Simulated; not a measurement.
The reference is LiF in the rock salt structure (space group Fm-3m, No. 225; a = 4.008 Å). Axes: x, y, z lie along the cube axes.

Level of theory: PBEsol (PAW, scalar-relativistic without spin-orbit coupling).

Base values:

The electron mass comes out as 0.88 mₑ (at Γ).

One thing is altered: tensile biaxial strain of 2.50 % in the plane normal to [001], as in epitaxy on a mismatched substrate; the out-of-plane cell vector and the atoms relax.

Question: Predict the new in-plane stress.

Answer: The mean in-plane stress (compression positive) is -2.9 GPa.

Question: How does this affect the out-of-plane strain?

Answer: The out-of-plane strain comes out as -1.69 %.

Question: What happens to the electron mass?

Answer: The electron mass goes from 0.88 mₑ (at Γ) to 0.87 mₑ (at Γ).

The levels and masses belong to the bands next to the band gap. Effective masses come from finite differences of ±0.01 Å⁻¹. No phonon test of stability was made.
